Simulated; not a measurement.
Terminations of the (0001) surface of hcp Ru, measured from the surface 'clean 1x1'. Atoms come from or go to: Ag: fcc Ag, Cl: ½ Cl2(g), Co: hcp Co, ferromagnetic, Cr: bcc Cr, antiferromagnetic, Cu: fcc Cu, Os: hcp Os, Pd: fcc Pd, Pt: fcc Pt, Ru: hcp Ru, S: ⅛ S8(g), Sc: hcp Sc, W: bcc W. ΔE is the energy of forming the row's surface from that one (negative: more stable at these reservoirs); the vacuum level's shift is aligned on the shared bottom. No zero-point or thermal terms. These are constructed structures in small cells; real faces may alloy, dewet or reconstruct in larger ones, and not all known structures of the face are among them. Slabs of about 11 Å, Fermi-Dirac smearing of 0.1 eV. Bottom of the slabs: a bare face, its two planes held. Relaxed from the named starts with such symmetry as they have, on meshes of like density; energies extrapolated to zero smearing; spin only where a row says so; no spin-orbit coupling, no U. Brackets mark spin-polarised runs, whose order is one that fits the cell. The Cr layer lost its starting moment and ended non-magnetic; antiferromagnetic order within the layer, which needs a larger cell, was not tried and may lie lower. A dash marks a value that is undefined for that row (no clear gap, or no work function of a gapped slab) or was not read reliably on its mesh.

The numbers are results of PBE (plane waves to 420 eV, PAW), not measurements.

| surface | atoms added per 1x1 | ΔE per 1x1 (eV) | shift of the vacuum level (eV) | work function (eV) |
|---|---|---|---|---|
| (√3x√3)R30° layer of Cl, one a cell, on the site that continues the host's stacking | +0.333 Cl | -0.77 | -0.20 | 4.80 |
| a layer of Co in place of the second plane [spin, 1.8 μB a cell] | +1 Co, -1 Ru | 0.39 | 0.11 | 5.09 |
| a pseudomorphic layer of Cu in the host's stacking | +1 Cu | -0.22 | -0.46 | 4.52 |
| a layer of Pd in place of the third plane | +1 Pd, -1 Ru | 0.22 | -0.11 | 4.90 |
| (√3x√3)R30° layer of S, one a cell, on the site that continues the host's stacking | +0.333 S | -0.86 | 0.29 | 5.28 |
| a pseudomorphic layer of Cr in the host's stacking [spin start, no net moment] | +1 Cr | … | -0.31 | 4.65 |
| a pseudomorphic layer of Sc in the host's stacking | +1 Sc | … | -0.87 | 4.11 |
| a pseudomorphic layer of W in the host's stacking | +1 W | 0.39 | 0.31 | 5.28 |
| (√3x√3)R30° surface alloy, Pt on one Ru site of the top plane | +0.333 Pt, -0.333 Ru | -0.22 | 0.21 | 5.18 |
| a layer of Ag in place of the third plane | +1 Ag, -1 Ru | 0.81 | -0.19 | 4.83 |
| clean 1x1 | none | 0.00 | 0.00 | 4.98 |
| a layer of Os in place of the third plane | +1 Os, -1 Ru | 0.01 | 0.03 | 5.01 |

Some entries are withheld; supply them.


- a pseudomorphic layer of Cr in the host's stacking [spin start, no net moment], ΔE per 1x1 (eV): 0.50
- a pseudomorphic layer of Sc in the host's stacking, ΔE per 1x1 (eV): 0.16
